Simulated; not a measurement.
## Response to strain in PbO

Start from PbO (space group P4/nmm, No. 129).

```xyz
4
Lattice="3.9696 0.0000 0.0000 0.0000 3.9696 0.0000 0.0000 0.0000 4.7054" Properties=species:S:1:pos:R:3 pbc="T T T"
Pb     1.9848     0.0000     3.5261
Pb     0.0000     1.9848     1.1794
O      1.9848     1.9848     0.0000
O      0.0000     0.0000     0.0000
```

Cartesian axes are those of the cell as printed.

Strains are applied to the cell and any free atomic positions relax; under biaxial strain the out-of-plane vector relaxes too.

The values are results of PBEsol-D3(BJ), PAW, 420 eV (no spin-orbit coupling), not measurements.

Notes on the quantities. pressure: mean of the normal stresses, compression positive.

```tsv
change	band gap	volume per atom	pressure
base	0.90 eV	18.54 Å³	0.00 GPa
biaxial strain −3.00 %, plane normal [001], relaxed out of plane	0.61 eV	18.24 Å³	2.75 GPa
biaxial strain −2.40 %, plane normal [001], relaxed out of plane	0.67 eV	18.31 Å³	2.15 GPa
biaxial strain −1.80 %, plane normal [001], relaxed out of plane	0.73 eV	18.37 Å³	1.57 GPa
biaxial strain −1.20 %, plane normal [001], relaxed out of plane	0.79 eV	18.43 Å³	1.02 GPa
biaxial strain −0.60 %, plane normal [001], relaxed out of plane	0.84 eV	18.48 Å³	0.50 GPa
```

Spin-orbit coupling, missing from the scalar runs, can matter with Pb. Gaps are read on the SCF mesh and a high-symmetry path. Whether these cells are dynamically stable was not tested.
